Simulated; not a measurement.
**(ZnTe)6/(CdTe)6 wurtzite (0001) superlattice on ZnTe (ZnTe and CdTe held in this type, which need not be the stable form)**

A (0001) superlattice of 6 layers of ZnTe and 6 of CdTe (both in the wurtzite type), in-plane lattice that of ZnTe; the cell holds Zn6Te12Cd6 (ZnTe and CdTe held in this type, which need not be the stable form). Offsets are the edge of CdTe less that of ZnTe.

The numbers are results of PBE (plane waves to 420 eV, PAW), not measurements. Scalar-relativistic, without spin–orbit coupling; with elements this heavy it can move edges by tenths of an eV. Its k-point mesh 6×6×1, Fermi–Dirac width 0.01 eV.

```
Quantity                                                                                Result
-----------------------------------------------------------------------  ---------------------
period                                                                                 45.72 Å
in-plane lattice vector                                                                4.360 Å
strain of bulk CdTe held on this lattice, in plane and along the normal  -6.74 %, then +5.23 %
PBE gap of the superlattice over the mesh and listed points off it                     0.47 eV
slope of the mean potential energy in ZnTe                                      +1.2 MV/cm × e
slope of the mean potential energy in CdTe                                      -0.9 MV/cm × e
valence offset, CdTe less ZnTe (PBE)                                                  +0.39 eV
```

```xyz
24
Lattice="4.3596 0.0000 0.0000 -2.1798 3.7755 0.0000 0.0000 0.0000 45.7159" Properties=species:S:1:pos:R:3 pbc="T T T"
Zn     0.0000     2.5170     0.0058
Te     0.0000     2.5170     2.6832
Zn     2.1798     1.2585     3.5940
Te     2.1798     1.2585     6.2708
Zn     0.0000     2.5170     7.1812
Te     0.0000     2.5170     9.8579
Zn     2.1798     1.2585    10.7690
Te     2.1798     1.2585    13.4461
Zn     0.0000     2.5170    14.3579
Te     0.0000     2.5170    17.0347
Zn     2.1798     1.2585    17.9374
Te     2.1798     1.2585    20.6039
Cd     0.0000     2.5170    21.8070
Te     0.0000     2.5170    24.6346
Cd     2.1798     1.2585    25.8395
Te     2.1798     1.2585    28.6681
Cd     0.0000     2.5170    29.8734
Te     0.0000     2.5170    32.7021
Cd     2.1798     1.2585    33.9073
Te     2.1798     1.2585    36.7361
Cd     0.0000     2.5170    37.9409
Te     0.0000     2.5170    40.7694
Cd     2.1798     1.2585    41.9768
Te     2.1798     1.2585    44.8143
```
